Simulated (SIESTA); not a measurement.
## Worked example: self-consistent single point of CsI (P4mm, 2 atoms in the cell) in SIESTA

Method of the run: SIESTA with GGA PBEsol, numerical atomic orbitals DZP, PseudoDojo PBEsol standard norm-conserving potentials (rewritten from UPF to PSML).

The input file:

```
# files in the folder: Cs.psml I.psml (PseudoDojo PBEsol standard)
SystemName  CsI
SystemLabel CsI

NumberOfAtoms                2
NumberOfSpecies              2
%block ChemicalSpeciesLabel
  1 55 Cs
  2 53 I
%endblock ChemicalSpeciesLabel
LatticeConstant              1.0 Ang
%block LatticeVectors
     4.556290000    0.000000000    0.000000000
     0.000000000    4.556290000    0.000000000
     0.000000000    0.000000000    4.556290000
%endblock LatticeVectors
AtomicCoordinatesFormat      Bohr
%block AtomicCoordinatesAndAtomicSpecies
     0.000000000    0.000000000    0.094487679  1
     4.305070122    4.305070122    4.305070122  2
%endblock AtomicCoordinatesAndAtomicSpecies

XC.functional                GGA
XC.authors                   PBEsol
PAO.BasisSize                DZP
PAO.EnergyShift              0.005 Ry
MeshCutoff                   400 Ry
%block kgrid.MonkhorstPack
    6   0   0  0.0
    0   6   0  0.0
    0   0   6  0.0
%endblock kgrid.MonkhorstPack
OccupationFunction           FD
ElectronicTemperature        0.01 eV

MaxSCFIterations             150
SCF.Mixer.Method             Pulay
SCF.Mixer.Weight             0.25
SCF.Mixer.History            8
SCF.DM.Tolerance             1.0E-04
Diag.ParallelOverK           true
WriteForces                  true
```

Output (repeated stretches shortened):

```
reinit: Reading from file input.fdf

reinit: System Name: CsI
reinit: System Label: CsI

coor:   Atomic-coordinates input format  =     Cartesian coordinates
coor:                                            (in Bohr units)

siesta: Atomic coordinates (Bohr) and species
siesta:      0.00000   0.00000   0.09449  1        1
siesta:      4.30507   4.30507   4.30507  2        2

siesta: System type = bulk

initatomlists: Number of atoms, orbitals, and projectors:      2    22    50

siesta: ******************** Simulation parameters ****************************
redata: Spin configuration                          = none
redata: Time-Reversal Symmetry                      = T
redata: Number of Atomic Species                    =        2
redata: Mesh Cutoff                                 =   400.0000 Ry
redata: Net charge of the system                    =     0.0000 |e|
redata: Min. number of SCF Iter                     =        0
redata: Max. number of SCF Iter                     =      150
redata: SCF convergence failure will abort job
redata: SCF mix quantity                            = Hamiltonian
redata: Mix DM or H after convergence               =   F
redata: Recompute H after scf cycle                 =   F
redata: Mix DM in first SCF step                    =   T
redata: No kicks to SCF
redata: DM Mixing Weight for Kicks                  =     0.5000
redata: Require Harris convergence for SCF          =   F
redata: Harris energy tolerance for SCF             =     0.000100 eV
redata: Require DM convergence for SCF              =   T
redata: DM tolerance for SCF                        =     0.000100
redata: Require EDM convergence for SCF             =   F
redata: EDM tolerance for SCF                       =     0.001000 eV
redata: Require H convergence for SCF               =   T
redata: Hamiltonian tolerance for SCF               =     0.001000 eV
redata: Require (free) Energy convergence for SCF   =   F
redata: (free) Energy tolerance for SCF             =     0.000100 eV
redata: Using DFT-D3 dispersion                     =   F
redata: Using Saved Data (generic)                  =   F
redata: Method of Calculation                       = Diagonalization
redata: Electronic Temperature                      =   116.0452 K
redata: Number of TDED substeps                     =        3
redata: Dynamics option                             = Single-point calculation
redata: Save all siesta data in one NC              =   F
redata: ***********************************************************************

%block SCF.Mixers
  Pulay
%endblock SCF.Mixers

%block SCF.Mixer.Pulay
  # Mixing method
  method pulay
  variant stable

  # Mixing options
  weight 0.2500
  weight.linear 0.2500
  history 8
%endblock SCF.Mixer.Pulay

DM_history_depth set to one: no extrapolation allowed by default for geometry relaxation
Size of DM history Fstack: 1
Total number of electrons:    16.000000
Total ionic charge:    16.000000

* ProcessorY, Blocksize:    1  23

* Orbital distribution balance (max,min):    22    22

k-point displ. along   1 input, could be:     0.00    0.50
k-point displ. along   2 input, could be:     0.00    0.50
k-point displ. along   3 input, could be:     0.00    0.50
 Kpoints in:          144 . Kpoints trimmed:          132

siesta: k-grid: Number of k-points = 132
siesta: k-points from Monkhorst-Pack grid
siesta: k-cutoff (effective) =    13.669 Ang
siesta: k-point supercell and displacements
siesta: k-grid:     6     0     0      0.000
siesta: k-grid:     0     6     0      0.000
siesta: k-grid:     0     0     6      0.000

diag: Algorithm                                     = D&C
diag: Parallel over k                               =   F
diag: Use parallel 2D distribution                  =   F
diag: Parallel block-size                           = 23
diag: Parallel distribution                         =     1 x     1
diag: Used triangular part                          = Lower
diag: Absolute tolerance                            =  0.100E-15
diag: Orthogonalization factor                      =  0.100E-05
diag: Memory factor                                 =  1.0000

superc: Internal auxiliary supercell:     5 x     5 x     5  =     125
superc: Number of atoms, orbitals, and projectors:    250   2750   6250

                        Single-point calculation

superc: Internal auxiliary supercell:     5 x     5 x     5  =     125
superc: Number of atoms, orbitals, and projectors:    250   2750   6250

outcell: Unit cell vectors (Ang):
        4.556290    0.000000    0.000000
        0.000000    4.556290    0.000000
        0.000000    0.000000    4.556290

outcell: Cell vector modules (Ang)   :    4.556290    4.556290    4.556290
outcell: Cell angles (23,13,12) (deg):     90.0000     90.0000     90.0000
outcell: Cell volume (Ang**3)        :     94.5876
new_DM -- step:     1
Initializing Density Matrix...

Attempting to read DM from file... Failed...
DM filled with atomic data:

InitMesh: MESH = 60 x 60 x 60 = 216000
InitMesh: Mesh cutoff (required, used) =   400.000   479.272 Ry

stepf: Fermi-Dirac step function

        iscf     Eharris(eV)        E_KS(eV)     FreeEng(eV)     dDmax    Ef(eV) dHmax(eV)
   scf:    1     -989.997245     -990.413568     -990.413568  0.542919 -3.841471  1.975209
   scf:    2     -990.603003     -990.513736     -990.513736  0.041954 -4.338490  1.228446
   scf:    3     -990.595704     -990.563873     -990.563873  0.057070 -5.052232  0.184970
   scf:    4     -990.565910     -990.565068     -990.565068  0.015011 -5.218636  0.026198
   scf:    5     -990.564957     -990.565014     -990.565014  0.001982 -5.232246  0.041922
   scf:    6     -990.565158     -990.565096     -990.565096  0.006115 -5.196546  0.003038
   scf:    7     -990.565096     -990.565096     -990.565096  0.000326 -5.194857  0.001175
   scf:    8     -990.565096     -990.565096     -990.565096  0.000130 -5.194064  0.000272
mix: Pulay -- inversion failed, > SVD [rank/size] 4 / 7
   scf:    9     -990.565096     -990.565096     -990.565096  0.000009 -5.194141  0.000342

SCF Convergence by DM+H criterion
max |DM_out - DM_in|         :     0.0000088897
max |H_out - H_in|      (eV) :     0.0003417746
SCF cycle converged after 9 iterations

Using DM_out to compute the final energy and forces

siesta: E_KS(eV) =             -990.5651

siesta: E_KS - E_eggbox =      -990.5651

siesta: Atomic forces (eV/Ang):
     1   -0.000000   -0.000000   -0.045241
     2    0.000000    0.000000    0.045161
   Tot    0.000000    0.000000   -0.000080
   Max    0.045241
   Res    0.026097    sqrt( Sum f_i^2 / 3N )
   Max    0.045241    constrained

Stress tensor Voigt[x,y,z,yz,xz,xy] (kbar):        2.39        2.39        2.44        0.00        0.00        0.00
(Free)E + p*V (eV/cell)     -990.7070
Target enthalpy (eV/cell)     -990.5651

siesta: Program's energy decomposition (eV):
siesta: Ebs     =      -210.995966
siesta: Eions   =      1530.656950
siesta: Ena     =       454.514369
siesta: Ekin    =       227.528325
siesta: Enl     =       144.966134
siesta: Eso     =         0.000000
siesta: Edftu   =         0.000000
siesta: DEna    =         7.613642
siesta: DUscf   =         0.237075
siesta: DUext   =         0.000000
siesta: Ex      =      -265.897270
siesta: Ec      =       -28.870422
siesta: Exc     =      -294.767692
siesta: Eharris =      -990.565096
siesta: Etot    =      -990.565096
siesta: FreeEng =      -990.565096

siesta: Atomic forces (eV/Ang):
siesta:      1   -0.000000   -0.000000   -0.045241
siesta:      2    0.000000    0.000000    0.045161
siesta: ----------------------------------------
siesta:    Tot    0.000000    0.000000   -0.000080

siesta: Stress tensor (static) (eV/Ang**3):
siesta:     0.001489    0.000000    0.000000
siesta:     0.000000    0.001489    0.000000
siesta:     0.000000    0.000000    0.001524

siesta: Cell volume =         94.587571 Ang**3

siesta: Pressure (static):
siesta:                Solid            Molecule  Units
siesta:          -0.00001634         -0.00002021  Ry/Bohr**3
siesta:          -0.00150067         -0.00185559  eV/Ang**3
siesta:          -2.40433660         -2.97298917  kBar
```

The run converged in 9 iterations.

The starting cell has typed, rounded lattice constants, without a prior relaxation at this level. Its lattice was rescaled by up to half a per cent. One atom was moved a little off its site on purpose. Values carry the incompleteness of an atom-centred basis.
